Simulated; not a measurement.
Base system: a 14-atom supercell of LaB6 (space group Pm-3m, No. 221; a = 4.155 Å) at its relaxed geometry.

Calculations: plane-wave PAW DFT at the PBE level (unnamed code 420 eV), without spin-orbit coupling.

For the base:

- Pressure = 0.0 GPa
- Mean distance from the defect site to its nearest host atoms = 3.05 Å

Perturbation: a neutral Ba on a La site, atoms relaxed at fixed cell, starting from a slightly rattled geometry.

Tabulated Pauling electronegativity and covalent radius: La 1.10, 2.07 Å; Ba 0.89, 2.15 Å.

Question: How does this affect the largest displacement of a host atom from its site in the perfect cell, pressure and mean distance from the defect site to its nearest host atoms?

Answer: The largest displacement of a host atom from its site in the perfect cell comes out as 0.01 Å; the pressure goes from zero to 6.3 GPa; the mean distance from the defect site to its nearest host atoms remains 3.05 Å.

In so small a cell the defect repeats every few ångströms: this is an ordered compound, not a dilute defect. All final runs are without spin polarisation. An odd electron count without spin: BaLaB12 and LaB6. The defect cell is not spin-polarised.
